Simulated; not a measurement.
The reference is HgS in the zinc blende structure (space group F-43m, No. 216; a = 5.9916 Å). Axes: x, y, z lie along the cube axes.

(Cell as relaxed with PBE.)

Levels (PAW): PBE (420 eV, without spin-orbit coupling); PBEsol (420 eV, no spin-orbit coupling).

Each level relaxes its own structure.

```tsv
base	PBE	PBEsol
volume per atom	26.89 Å³	25.36 Å³
lattice parameter a	5.992 Å	5.876 Å
band gap	zero	zero
```

The change: tensile biaxial strain of 0.29 % in the plane normal to [110], as in epitaxy on a mismatched substrate; the out-of-plane cell vector and the atoms relax.

```tsv
quantity	PBE	PBEsol
pressure (mean of the normal stresses, compression positive)	-0.2 GPa	…
volume per atom	26.97 Å³	…
energy relative to the base (free energy F)	+0.1 meV/atom	…
```

Question: What does PBEsol give?

Answer: 
- pressure (mean of the normal stresses, compression positive), PBEsol: -0.2 GPa
- volume per atom, PBEsol: 25.43 Å³
- energy relative to the base (free energy F), PBEsol: +0.1 meV/atom

PBE's volume per atom lies 1.54 Å³ above PBEsol's (6.1 %); the two agree on the pressure and energy relative to the base. Neither level is exact; PBEsol is the comparison here, not a measurement.

A biaxial case was relaxed in a doubled cell and then solved in the primitive one. Spin-orbit coupling, missing from the scalar runs, can matter with Hg. Whether these cells are dynamically stable was not tested. The final runs are not spin-polarised. Gaps under 0.05 eV, about the width of the smearing, are given as zero. The zero or small gap of HgS can change with the level of theory.
